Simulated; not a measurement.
**A computed series for NbCo2: response to strain**

Base system: NbCo₂ in the cubic Laves (MgCu2 type) structure (space group Fd-3m, No. 227; a = 6.646 Å; non-magnetic). Axes: x, y, z lie along the cube axes.

Strains are applied to the cell and any free atomic positions relax.

All numbers come from an electronic-structure code, PBEsol, PAW, cutoff 420 eV, no spin-orbit coupling.

| variant | pressure | space group | volume per atom |
|---|---|---|---|
| base | 0.0 GPa | Fd-3m (No. 227) | 12.23 Å³ |
| isotropic strain +1.51 % | [?] | Fd-3m (No. 227) | 12.79 Å³ |
| isotropic strain +1.71 % | [?] | Fd-3m (No. 227) | 12.87 Å³ |
| uniaxial strain ε_yy = +3.35 % | [?] | I4_1/amd (No. 141) | 12.64 Å³ |
| tensor shear ε_xz = +1.34 % | [?] | Imma (No. 74) | 12.23 Å³ |

**Question.** Complete the table.

**Answer.** 
- isotropic strain +1.51 %, pressure: -10.6 GPa
- isotropic strain +1.71 %, pressure: -11.8 GPa
- uniaxial strain ε_yy = +3.35 %, pressure: -7.8 GPa
- tensor shear ε_xz = +1.34 %, pressure: 0.2 GPa

Stability against distortions was not tested. Starting moments died away, wholly or in part, for the base; another magnetic solution may exist. All final runs are without spin polarisation.
